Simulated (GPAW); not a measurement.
**σyy against uniaxial strain in fcc Rh (space group 225): C12 (GPAW, PBE)**

```xyz
1
Lattice="0.0000 1.9197 1.9197 1.8909 0.0000 1.9197 1.8909 1.9197 0.0000" Properties=species:S:1:pos:R:3 pbc="T T T"
Rh     0.0000     0.0000     0.0000
```

Computed with PBE, GPAW PAW datasets PBE (gpaw-data 1.0.1) (plane waves; GPAW). Settings: mode = pw; ecut = 585 eV; xc = PBE; kpts = 38 38 38; mesh shift (steps) = 0 0 0; occupations.name = fermi-dirac; occupations.width = 0.05 eV; nbands = -7; convergence.density = 1e-06 e/electron; convergence.energy = 1e-06 eV/electron; symmetry.symmorphic = false; symmetry.tolerance = 0.0005; maxiter = 100. The cell above is the first row's. The rows stretch one cube axis (x) by the strain ε and hold the other two. Stress is positive in tension. In all rows the k mesh is held.

```csv
ε (%),σyy (GPa)
-1.5,?
-1.0,-1.82
-0.5,-0.88
0.0,0.03
0.5,0.90
1.0,1.73
1.5,2.53
2.0,3.29
```

Problem. Using a parabola, estimate the missing σyy at ε = -1.5 from the other rows, showing the fit.

Solution. Least squares gives σyy = 0.029 + 1.7764·ε - 0.0729·ε². Residuals (row less fit): 0.000, -0.003, 0.001, 0.001, -0.002, 0.000, 0.000; standard error 0.002 (degrees of freedom: 4). The slope at ε = 0, 1.7764 GPa per cent, gives C12 ≈ 100 × 1.7764 = 178 GPa, for the static lattice. At the withheld row, σyy = 0.029 + 1.7764 × (-1.5) - 0.0729 × (-1.5)² = -2.800 GPa. The calculation gives -2.81 GPa, 0.010 GPa below the prediction (0.2 % of the range of σyy in the table). The row lies outside the fitted rows, so this is an extrapolation.

Carrying the step between the two nearest rows on in a straight line would have given -2.76, off by 0.05; series whose last step already gives the withheld value aren't shown. The reference cell has the volume at which an earlier scan in this program and functional put its minimum by a fit. The unstrained cell stands at a pressure of -0.03 GPa, and the constants belong to that pressure. Spin polarisation is off. Without a gap such slopes are sensitive to mesh and smearing. Cutoffs and mesh are single choices, not tested for convergence of this quantity. Series with a scatter that would blur these digits, or in which a gap closes, are not shown. Strain series were run only where this level's volume lies within 10 % of a first guess from the measured size.
